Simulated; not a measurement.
We consider zinc-blende ZnO (metastable phase), described by rVV10 (PAW).

Run with plane-wave cutoff 520 eV, 12×12×12 k mesh, Fermi–Dirac smearing 0.01 eV, scalar-relativistic PAW data made under PBE.

The cell is scaled about its equilibrium volume:

```json
[
 {"V (Å³/atom)": "11.645", "P (GPa)": "9.37", "direct gap at Γ (eV)": "0.588"},
 {"V (Å³/atom)": "11.893", "P (GPa)": "5.90", "direct gap at Γ (eV)": "0.554"},
 {"V (Å³/atom)": "12.141", "P (GPa)": "2.79", "direct gap at Γ (eV)": "0.520"},
 {"V (Å³/atom)": "12.389", "P (GPa)": "0.00", "direct gap at Γ (eV)": "0.487"},
 {"V (Å³/atom)": "12.636", "P (GPa)": "-2.50", "direct gap at Γ (eV)": "0.454"},
 {"V (Å³/atom)": "12.884", "P (GPa)": "-4.74", "direct gap at Γ (eV)": "0.422"},
 {"V (Å³/atom)": "13.132", "P (GPa)": "-6.75", "direct gap at Γ (eV)": "0.390"}
]
```

A straight line through the gaps at Γ against ln V gives a volume deformation potential dE_g(Γ)/d ln V of -1.7 eV: the gap at Γ widens under compression.

Measured, for comparison: band gap 3.27 eV (temperature not stated, no zero-point or thermal correction, thin film (phase not grown in bulk); the source names no primary; as tabulated in Aras and Kılıç (2014), arXiv:1312.4272).

Note: the relaxation could not lower the start's symmetry, so the cell can be a saddle point above a distorted one.
